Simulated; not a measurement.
Take Ir in the fcc (Cu type) structure (space group Fm-3m, No. 225; a = 3.812 Å; relaxed with 0.1 eV smearing) as the base. Axes: x, y, z lie along the cube axes.

Computed with LDA, PAW, 420 eV (spin-orbit coupling left out).

Before the change:

| Quantity | Result |
|---|---|
| Shortest interatomic distance | 2.695 Å |

It is then changed as follows: biaxial strain −2.50 %, plane normal [001], relaxed out of plane (Cartesian); in-plane vectors clamped, the third vector and the atoms free.

Estimate the effect on the energy relative to the base.

The energy goes up by 42 meV/atom. The shortest interatomic distance lies in the clamped plane, so it simply follows the strain, to 2.628 Å.

No phonon test of stability was made. The final runs are not spin-polarised.
